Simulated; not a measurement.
Base system: ZrS2 in the CdI2 type structure (space group P-3m1, No. 164; a = 3.578 Å, c = 5.540 Å; layered, stacked along the Cartesian z axis).

All numbers come from PBEsol-D3(BJ)/PAW, without spin-orbit coupling.

Before the change:

```
Item                                   Value
---------------------  ---------------------
Valence-band top at Γ  0.00, -0.35, -0.35 eV
Smallest direct gap                  1.22 eV
```

It is then changed as follows: an isotropic linear strain of +2.50 %; the atoms relax in the strained cell.

Question: Predict the new valence-band top at Γ.

Answer: The valence-band top at Γ (three highest levels, from the VBM) goes from 0.00, -0.35, -0.35 eV to 0.00, -0.32, -0.32 eV.

Question: Predict the mean deformation potential ΔEg/Δln V of the fundamental gap, which is indirect (Γ to L) and 0.29 eV before the change.

Answer: The indirect gap opens from 0.29 eV to 0.67 eV, so its mean deformation potential ΔEg/Δln V comes out as +5.0 eV.

Question: Predict the new smallest direct gap.

Answer: The smallest direct gap goes up by 0.067 eV, from 1.22 eV to 1.28 eV.

Question: What does the calculation give for the energy relative to the base after the change?

Answer: The energy rises by 17 meV/atom.

Stability against distortions was not tested.
